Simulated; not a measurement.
## Effect of Sn → Hg on SnSe2

The parent structure is SnSe2 in the CdI2 type structure (space group P-3m1, No. 164; a = 3.8403 Å, c = 6.0040 Å; layered, stacked along the Cartesian z axis).

The change: Hg takes the place of Sn on all its sites, then cell and atoms are relaxed.

Calculations: PBE-D3(BJ)/PAW, no spin-orbit coupling, earlier PAW set. Γ-centred 13×13×10 mesh, Fermi–Dirac width 0.05 eV, for the changed cell.

```csv
quantity,base,changed,shift
volume per atom,25.56 Å³,22.54 Å³,-3.02 Å³
density,5.99 g/cm³,8.80 g/cm³,+2.81 g/cm³
c/a ratio,1.563,1.207,-0.3568
space group,P-3m1 (No. 164),P-3m1 (No. 164),–
shortest interatomic distance,2.730 Å,2.781 Å,+0.051 Å
band gap,0.36 eV,zero,–
```

No phonon test of stability was made. As relaxed here, HgSe2 is a hypothetical phase, not in the database extracts checked. The final runs are not spin-polarised. HgSe2 changed shape or symmetry markedly on relaxing and may have left the parent's structure type.
